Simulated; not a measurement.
## (Sn)3/(CdTe)7 zinc blende (110) superlattice on Sn (the substrate's cell is 0.1 % off cubic on its mesh, so the two in-plane strains differ)

A (110) superlattice of 3 layers of Sn and 7 of CdTe (Sn in the diamond type, as grey tin, and CdTe in the zinc blende type), in-plane lattice that of Sn; the cell holds Sn6Cd7Te7; the substrate's cell, relaxed on its own mesh, departs from cubic by 0.1 %.

Level of theory: PBE (plane waves to 420 eV, PAW). Scalar-relativistic, without spin–orbit coupling; with elements this heavy it can move edges by tenths of an eV. Its k-point mesh 7×5×2, Fermi–Dirac width 0.01 eV.

The period comes out as 23.45 Å, the in-plane lattice vector is 4.710 Å and the strain of bulk CdTe held on this lattice, in plane and along the normal comes out as +0.66 and +0.52 %, then -0.49 %. The PBE gap of the superlattice over the mesh and listed points off it comes out as under 0.05 eV.

```yaml
crystal:
  lattice:
    - [4.71039, 0.00000, 0.00000]
    - [0.00000, 6.65201, 0.00000]
    - [0.00000, 0.00000, 23.44983]
  atoms:
    - { symbol: Sn, position: [0.00000, 0.98662, 0.00554] }
    - { symbol: Sn, position: [0.50000, 0.23398, 0.99555] }
    - { symbol: Sn, position: [0.50000, 0.45363, 0.10054] }
    - { symbol: Sn, position: [0.00000, 0.70570, 0.10054] }
    - { symbol: Sn, position: [0.00000, 0.98662, 0.19554] }
    - { symbol: Sn, position: [0.50000, 0.23398, 0.20553] }
    - { symbol: Cd, position: [0.50000, 0.49693, 0.29889] }
    - { symbol: Te, position: [0.00000, 0.75671, 0.30156] }
    - { symbol: Cd, position: [0.00000, 0.01730, 0.40144] }
    - { symbol: Te, position: [0.50000, 0.26378, 0.40260] }
    - { symbol: Cd, position: [0.50000, 0.51448, 0.50173] }
    - { symbol: Te, position: [0.00000, 0.76288, 0.50062] }
    - { symbol: Cd, position: [0.00000, 0.01350, 0.60054] }
    - { symbol: Te, position: [0.50000, 0.26181, 0.60054] }
    - { symbol: Cd, position: [0.50000, 0.51448, 0.69935] }
    - { symbol: Te, position: [0.00000, 0.76288, 0.70046] }
    - { symbol: Cd, position: [0.00000, 0.01730, 0.79964] }
    - { symbol: Te, position: [0.50000, 0.26378, 0.79848] }
    - { symbol: Cd, position: [0.50000, 0.49693, 0.90219] }
    - { symbol: Te, position: [0.00000, 0.75671, 0.89952] }
```
